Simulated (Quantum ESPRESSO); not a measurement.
Output of a Quantum ESPRESSO run (abridged):

```
     Found identity + (  0.0000  0.5000  0.0000) symmetry
     This is a supercell, fractional translations are disabled
     Message from routine setup:
     using ibrav=0 with symmetry is DISCOURAGED, use correct ibrav instead
     G-vector sticks info
     --------------------
     sticks:   dense  smooth     PW     G-vecs:    dense   smooth      PW
     Sum        2517    2019    553               313783   224537   32099

     bravais-lattice index     =            0
     lattice parameter (alat)  =      10.5885  a.u.
     unit-cell volume          =    6570.0374 (a.u.)^3
     number of atoms/cell      =           16
     number of atomic types    =            2
     number of electrons       =       128.00
     number of Kohn-Sham states=           77
     kinetic-energy cutoff     =      40.0000  Ry
     charge density cutoff     =     200.0000  Ry
     scf convergence threshold =      1.0E-08
     mixing beta               =       0.5000
     number of iterations used =            8  local-TF  mixing
     Exchange-correlation=  SLA  PW   PBX  PBC
                           (   1   4   3   4   0   0   0)

     crystal axes: (cart. coord. in units of alat)
               a(1) = (   1.000000   0.000000   0.000000 )
               a(2) = (   0.000000   1.414214   0.000000 )
               a(3) = (   0.000000   0.000000   3.913305 )

     reciprocal axes: (cart. coord. in units 2 pi/alat)
               b(1) = (  1.000000  0.000000  0.000000 )
               b(2) = (  0.000000  0.707107  0.000000 )
               b(3) = (  0.000000  0.000000  0.255538 )

     ./na_pbe_v1.5.uspp.F.UPF
     Pseudo is Ultrasoft, Zval =  9.0
     Using radial grid of  819 points,  5 beta functions with:
     Q(r) pseudized with  8 coefficients,  rinner =    1.250   1.250   1.250
                                                       1.250   1.250

     ./cl_pbe_v1.4.uspp.F.UPF
   [... lines left out ...]
        11        Cl     tau(  11) = (   0.5000000   0.8838835   1.7803502  )
        12        Cl     tau(  12) = (   0.0000000   0.5303301   1.4277497  )
        13        Cl     tau(  13) = (   0.0000000   0.5303301   2.1329546  )
        14        Cl     tau(  14) = (   0.5000000   0.8838835   2.4855551  )
        15        Cl     tau(  15) = (   0.5000000   0.1767767   2.4855551  )
        16        Cl     tau(  16) = (   0.0000000   1.2374369   2.1329546  )

     number of k points=     4  Marzari-Vanderbilt smearing, width (Ry)=  0.0200
                       cart. coord. in units 2pi/alat
        k(    1) = (   0.0000000   0.0000000   0.0000000), wk =   0.3333333
        k(    2) = (   0.0000000  -0.3535534   0.0000000), wk =   0.3333333
        k(    3) = (   0.3333333   0.0000000   0.0000000), wk =   0.6666667
        k(    4) = (   0.3333333  -0.3535534   0.0000000), wk =   0.6666667

     Dense  grid:   313783 G-vectors     FFT dimensions: (  48,  72, 192)

     Smooth grid:   224537 G-vectors     FFT dimensions: (  45,  64, 180)

     Initial potential from superposition of free atoms

     starting charge     127.9496, renormalised to     128.0000

     negative rho (up, down):  1.257E-01 0.000E+00
     Self-consistent Calculation

     iteration #  1     ecut=    40.00 Ry     beta= 0.50
     Davidson diagonalization with overlap
     ethr =  1.00E-02,  avg # of iterations =  7.0

     Threshold (ethr) on eigenvalues was too large:
     Diagonalizing with lowered threshold

     Davidson diagonalization with overlap
     ethr =  5.31E-04,  avg # of iterations =  4.8

     negative rho (up, down):  1.329E-01 0.000E+00

     total energy              =   -1031.18670052 Ry
     estimated scf accuracy    <       0.66455325 Ry

     iteration #  2     ecut=    40.00 Ry     beta= 0.50
     Davidson diagonalization with overlap
     ethr =  5.19E-04,  avg # of iterations =  1.2

     negative rho (up, down):  1.347E-01 0.000E+00

     total energy              =   -1031.06680683 Ry
     estimated scf accuracy    <       0.33721705 Ry

     iteration #  3     ecut=    40.00 Ry     beta= 0.50
     Davidson diagonalization with overlap
     ethr =  2.63E-04,  avg # of iterations =  9.0

     negative rho (up, down):  1.123E-01 0.000E+00

     total energy              =   -1031.09471100 Ry
     estimated scf accuracy    <       0.06764214 Ry

   [... 11 blocks of this kind left out ...]

     iteration # 15     ecut=    40.00 Ry     beta= 0.50
     Davidson diagonalization with overlap
     ethr =  1.90E-10,  avg # of iterations =  3.2

     negative rho (up, down):  1.204E-01 0.000E+00

     total energy              =   -1031.08699128 Ry
     estimated scf accuracy    <       0.00000002 Ry

     iteration # 16     ecut=    40.00 Ry     beta= 0.50
     Davidson diagonalization with overlap
     ethr =  1.31E-11,  avg # of iterations =  3.0

     negative rho (up, down):  1.204E-01 0.000E+00
     End of self-consistent calculation

          k = 0.0000 0.0000 0.0000 ( 28077 PWs)   bands (ev):

   -53.3244 -53.3244 -53.3242 -53.3241 -52.3047 -52.3041 -52.3041 -52.3041
   -25.2697 -25.2696 -25.2621 -25.2620 -25.2597 -25.2597 -25.2581 -25.2580
   -25.1979 -25.1979 -25.1970 -25.1969 -24.2452 -24.2385 -24.2385 -24.2379
   -24.2379 -24.2339 -24.2300 -24.2255 -24.2239 -24.2225 -24.2225 -24.2194
   -16.2519 -16.0356 -16.0268 -16.0267 -15.4368 -15.4185 -15.3475 -15.3475
    -5.2119  -5.2118  -5.1086  -4.8534  -4.7394  -4.6026  -4.6026  -4.4962
    -4.3734  -4.3734  -4.1630  -3.9457  -3.9457  -3.9110  -3.9110  -3.8639
    -3.8607  -3.8161  -3.6430  -3.6256  -3.5465  -3.5465  -3.1238  -3.1207
     0.9693   1.3103   2.5636   3.1326   3.2203   3.2785   3.2786   3.6379
     3.6379   4.2232   4.4679   4.5898   4.5898

          k = 0.0000-0.3536 0.0000 ( 28050 PWs)   bands (ev):

   -53.3243 -53.3243 -53.3242 -53.3242 -52.3045 -52.3045 -52.3040 -52.3040
   -25.2642 -25.2642 -25.2641 -25.2641 -25.2606 -25.2606 -25.2605 -25.2605
   -25.1975 -25.1974 -25.1974 -25.1974 -24.2430 -24.2430 -24.2351 -24.2351
   -24.2316 -24.2316 -24.2300 -24.2300 -24.2249 -24.2249 -24.2232 -24.2232
   -16.1632 -16.1632 -16.0093 -16.0093 -15.3933 -15.3933 -15.3823 -15.3823
    -4.8934  -4.8934  -4.8888  -4.8888  -4.8756  -4.8756  -4.4885  -4.4885
    -4.3698  -4.3698  -4.3554  -4.3554  -3.8444  -3.8444  -3.7562  -3.7562
    -3.7186  -3.7186  -3.6750  -3.6750  -3.6145  -3.6145  -3.5034  -3.5034
     1.7493   1.7493   1.9005   1.9005   3.2258   3.2258   3.7198   3.7198
     3.8580   3.8580   4.6527   4.6527   4.9265

   [... 2 blocks of this kind left out ...]

     the Fermi energy is    -0.3148 ev

!    total energy              =   -1031.08699138 Ry
     estimated scf accuracy    <          4.7E-09 Ry
     smearing contrib. (-TS)   =      -0.00000000 Ry
     internal energy E=F+TS    =   -1031.08699138 Ry

     The total energy is F=E-TS. E is the sum of the following terms:
     one-electron contribution =   -4412.78375812 Ry
     hartree contribution      =    2221.49469094 Ry
     xc contribution           =    -191.07329140 Ry
   [... lines left out ...]
     atom    5 type  1   force =     0.00000000    0.00000000   -0.01058674
     atom    6 type  1   force =     0.00000000    0.00000073    0.00720356
     atom    7 type  1   force =     0.00000000   -0.00000034    0.00720402
     atom    8 type  1   force =     0.00000000    0.00000014   -0.01058540
     atom    9 type  2   force =     0.00000000   -0.00000005   -0.00609301
     atom   10 type  2   force =     0.00000000   -0.00000006   -0.00905882
     atom   11 type  2   force =     0.00000000   -0.00000005   -0.00905862
     atom   12 type  2   force =     0.00000000   -0.00000009   -0.00609305
     atom   13 type  2   force =     0.00000000    0.00000014    0.00905562
     atom   14 type  2   force =     0.00000000   -0.00000016    0.00609218
     atom   15 type  2   force =     0.00000000   -0.00000002    0.00609131
     atom   16 type  2   force =     0.00000000   -0.00000041    0.00905594

     Total force =     0.033651     Total SCF correction =     0.000080

     negative rho (up, down):  1.204E-01 0.000E+00
          total   stress  (Ry/bohr**3)                   (kbar)     P=        0.48
  -0.00003976   0.00000000   0.00000000           -5.85        0.00        0.00
   0.00000000   0.00004640   0.00000000            0.00        6.83        0.00
   0.00000000   0.00000000   0.00000311            0.00        0.00        0.46

   JOB DONE.
```

Task: What input produced this log?

Result: Other spellings and defaults could give the same log, and not every line can be read from it. The input that was run (DFT, PBE, plane waves, GBRV 1.5 ultrasoft (PBE) pseudopotentials):

```fortran
&control
  calculation = 'scf',
  prefix = 'NaCl',
  outdir = './tmp/',
  pseudo_dir = './',
  tprnfor = .true.,
  tstress = .true.,
/
&system
  ibrav = 0,
  nat = 16,
  ntyp = 2,
  ecutwfc = 40,
  ecutrho = 200,
  occupations = 'smearing',
  smearing = 'marzari-vanderbilt',
  degauss = 0.019992,
/
&electrons
  conv_thr = 1.0d-8,
  mixing_beta = 0.5,
  mixing_mode = 'local-TF',
/
ATOMIC_SPECIES
Na    22.9898  na_pbe_v1.5.uspp.F.UPF
Cl    35.4500  cl_pbe_v1.4.uspp.F.UPF
ATOMIC_POSITIONS crystal
Na    0.00000000    0.62500000    0.45494800
Na    0.50000000    0.37500000    0.36484500
Na    0.50000000    0.87500000    0.36484500
Na    0.00000000    0.12500000    0.45494800
Na    0.00000000    0.12500000    0.63515500
Na    0.50000000    0.87500000    0.54505200
Na    0.50000000    0.37500000    0.54505200
Na    0.00000000    0.62500000    0.63515500
Cl    0.00000000    0.87500000    0.36484500
Cl    0.50000000    0.12500000    0.45494800
Cl    0.50000000    0.62500000    0.45494800
Cl    0.00000000    0.37500000    0.36484500
Cl    0.00000000    0.37500000    0.54505200
Cl    0.50000000    0.62500000    0.63515500
Cl    0.50000000    0.12500000    0.63515500
Cl    0.00000000    0.87500000    0.54505200
K_POINTS automatic
3 2 1  0 0 0
CELL_PARAMETERS angstrom
   5.60321800     0.00000000     0.00000000
   0.00000000     7.92414700     0.00000000
   0.00000000     0.00000000    21.92710000
```

The starting cell comes from a database of computed structures (which also holds hypothetical and non-ambient phases and stackings), without a prior relaxation at this level. The slab is cut from that crystal, and its faces are unrelaxed. Its lattice was rescaled in the plane by a random factor within 2.5 % of one. Spin polarisation is off, though cut faces can carry moments; a gap of a slab can lie between surface states.
